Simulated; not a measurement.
**What biaxial strain −0.83 %, plane normal [001], relaxed out of plane does to Ta2O5**

Start from Ta₂O₅ (space group Pmmm, No. 47; a = 3.670 Å, b = 3.859 Å, c = 6.433 Å; a cell from a computed database, its experimental status unchecked). Axes: x, y, z lie along a, b, c of the conventional cell.

It is then changed as follows: compressive biaxial strain of 0.83 % in the plane normal to [001], as in epitaxy on a mismatched substrate; the out-of-plane cell vector and the atoms relax.

Method: PBEsol (plane waves to 420 eV, PAW, spin-orbit coupling left out). k-mesh 9×9×5 (Γ-centred); smearing 0.05 eV (Fermi–Dirac).

```json
[
 {"quantity": "volume per atom", "base": "13.02 Å³", "changed": "12.86 Å³", "shift": "-0.16 Å³"},
 {"quantity": "space group", "base": "Pmmm (No. 47)", "changed": "Pmmm (No. 47)", "shift": "–"},
 {"quantity": "shortest interatomic distance", "base": "1.835 Å", "changed": "1.820 Å", "shift": "-0.015 Å"},
 {"quantity": "band gap", "base": "0.32 eV", "changed": "0.38 eV", "shift": "+0.052 eV"},
 {"quantity": "gap character", "base": "indirect, point on S–R (0.67 of the way from S) → X", "changed": "indirect, R → X", "shift": "–"},
 {"quantity": "smallest direct gap", "base": "0.53 eV", "changed": "0.63 eV", "shift": "+0.10 eV"},
 {"quantity": "width of the top valence band", "base": "1.55 eV", "changed": "1.59 eV", "shift": "+0.04 eV"},
 {"quantity": "out-of-plane strain", "base": "–", "changed": "+0.44 %", "shift": "–"},
 {"quantity": "ratio −ε⊥/ε∥", "base": "–", "changed": "0.53", "shift": "–"}
]
```

The small gap belongs to this cell and functional: real Ta₂O₅ is a wide-gap insulator. With Ta present, leaving out spin-orbit coupling can change the band edges. Whether these cells are dynamically stable was not tested.

The program is a first-principles code.
